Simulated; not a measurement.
Adsorption energy and surface dipole of O on monolayer 1H MoS2, one in a 3x3 cell, started at the site 'bridge S-S (span 3.2 Å)', worked from the runs' numbers; total energies count from the potentials' own zero.

Host crystal: monolayer 1H MoS2, with a band gap (PBE, scalar-relativistic without spin-orbit coupling).

Level of theory: PBE (plane waves to 420 eV, PAW).

Set-up: 28 atoms; mesh 2x2x1; 0.01 eV smearing; dipole correction on; 1 atoms held, the rest relaxed; held to the part of the start's symmetry that mesh and held atoms allow; spin-polarised, no spin-orbit, no U, no dispersion correction. The starting moment vanished. At the end it is bonded to S. In PBE it is, or lies within 0.03 eV of, the lowest of the starts that converged.

```tsv
quantity	value
slab with the adsorbate	-61430.783 eV
clean slab, same cell and mesh	-60865.332 eV
reference, ½ O2(g)	-564.968 eV
area of the cell	79.05 Å²
change of the step from the bottom to the top vacuum level	0.490 eV
```

**Question.** What is the adsorption energy against this reference?

**Answer.** E(slab + adsorbate) − E(slab) − E(reference) = -0.48 eV, so in this state the adsorbate is more stable than in the reference, at a coverage of 1.27 a nm².

**Question.** What dipole does adsorption add to the slab along the outward normal (Helmholtz relation, ε₀ = 0.005526 e/(V·Å))?

**Answer.** p = −ε₀·A·ΔV = -0.214 e·Å = -1.03 D; its negative end points to the vacuum, which raises the vacuum level.
